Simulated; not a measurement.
## Several settings converged on CaGe2Ru2 (I4mm, 5 atoms in the cell)

```
Ca(GeRu)2
1.0
   -2.13697     2.13697     4.99934
    2.13697    -2.13697     4.99934
    2.13697     2.13697    -4.99934
Ca Ge Ru
1 2 2
Direct
  0.00500   0.00500   0.00000
  0.36627   0.36627   0.00000
  0.63373   0.63373   0.00000
  0.75000   0.25000   0.50000
  0.25000   0.75000   0.50000
```

Base method: PBEsol, default PAW files made with PBE (plane waves).

Base settings: basis.ecutwfc = 420 eV; kpoints.mp_grid.grid = 8 8 8; hamiltonian.xc = pbesol; hamiltonian.pseudopotentials = {kind: paw} (the program's default PAW files); scf.occupations.method = gaussian; scf.occupations.width = 0.1 eV.

The count of work is k-points × plane waves × bands × iterations; it is no time. Core times come from one kind of shared machine, to one figure; runs under 30 s give none.

**The k-point mesh at a smearing width of 0.02 eV**

In this ladder: scf.occupations.width = 0.02 eV.

Only quantities that move along the ladder and can be compared are tabulated.

```csv
kpoints.mp_grid.grid,free energy less the last step's (meV/atom),pressure (GPa),largest difference of a force vector from the last step's (eV/Å),count of work / last,core time / last (rough)
4 4 4,-12.41,-3.60,0.048,0.016,–
5 5 5,-0.62,-3.47,0.022,0.025,–
6 6 6,-1.53,-3.45,0.046,0.036,–
7 7 7,0.07,-3.44,0.027,0.048,–
8 8 8,0.19,-3.39,0.006,0.081,–
12 12 12,-0.04,-3.40,0.002,0.22,0.2
17 17 17,-0.09,-3.40,0.005,0.56,0.5
21 21 21,0.00,-3.40,0.000,1.0,1
```

Coarsest kpoints.mp_grid.grid that holds the forces within 0.02 eV/Å of the last step, with all finer ones: 8 8 8, at 0.081 of the last step's count of work; the step before is off by 0.027 eV/Å.

Coarsest kpoints.mp_grid.grid that holds the pressure within 0.1 GPa of the last step, with all finer ones: 5 5 5, at 0.025 of the last step's count of work; the step before is off by 0.20 GPa.

Coarsest kpoints.mp_grid.grid that holds the free energy within 1 meV/atom of the last step, with all finer ones: 7 7 7, at 0.048 of the last step's count of work; the step before is off by 1.5 meV/atom.

**The width of Fermi-Dirac smearing**

In this ladder: kpoints.mp_grid.grid = 13 13 13; scf.occupations.method = fermi_dirac.

Narrow widths need finer meshes than wide ones, so the last steps can hold mesh noise.

Only quantities that move along the ladder and can be compared are tabulated; pressure and forces are left out, as mesh noise rules them at narrow widths.

| scf.occupations.width | free energy less the last step's (meV/atom) | energy extrapolated to zero width less the last step's (meV/atom) | core time / last (rough) |
|---|---|---|---|
| 1 eV | -1020.86 | 30.47 | 1 |
| 0.5 eV | -232.15 | 14.44 | 0.9 |
| 0.3 eV | -73.20 | 5.18 | 0.8 |
| 0.2 eV | -26.15 | 2.40 | 1 |
| 0.1 eV | 0.00 | 0.00 | 1 |

Widest scf.occupations.width that holds the energy extrapolated to zero width within 2 meV/atom: not settled: the last two steps still differ by 2.4 meV/atom, over half the tolerance, so the ladder does not show it.

Widest scf.occupations.width that holds the free energy within 5 meV/atom: not settled: the last two steps still differ by 26 meV/atom, over half the tolerance, so the ladder does not show it.

The extrapolation to zero width removes most of the smearing's effect on the energy.

**The width of cold smearing**

In this ladder: kpoints.mp_grid.grid = 13 13 13; scf.occupations.method = cold.

Narrow widths need finer meshes than wide ones, so the last steps can hold mesh noise.

Only quantities that move along the ladder and can be compared are tabulated; pressure and forces are left out, as mesh noise rules them at narrow widths.

| scf.occupations.width | free energy less the last step's (meV/atom) |
|---|---|
| 0.5 eV | 15.29 |
| 0.3 eV | 2.84 |
| 0.2 eV | 0.16 |
| 0.1 eV | 0.00 |

Widest scf.occupations.width that holds the free energy within 1 meV/atom of the last step, with all finer ones: 0.2 eV; the step before is off by 2.8 meV/atom.

On the base run: the starting cell comes from a database of computed structures (which also holds hypothetical and non-ambient phases and stackings), without a prior relaxation at this level. Its lattice was rescaled by up to half a per cent. One atom was moved a little off its site on purpose. Spin polarisation is off. In the base run, with a pressure of about -3 GPa the cell is away from its equilibrium volume at this level. The program's pressure includes its estimate of the finite-basis (Pulay) stress.

Left out of this page: 4 runs of the series outside the window shown, repeating another row's setting, or not comparable; 1 run of the series unsound by tests on forces, stress, charge or solver warnings.

Keys are those of the program.
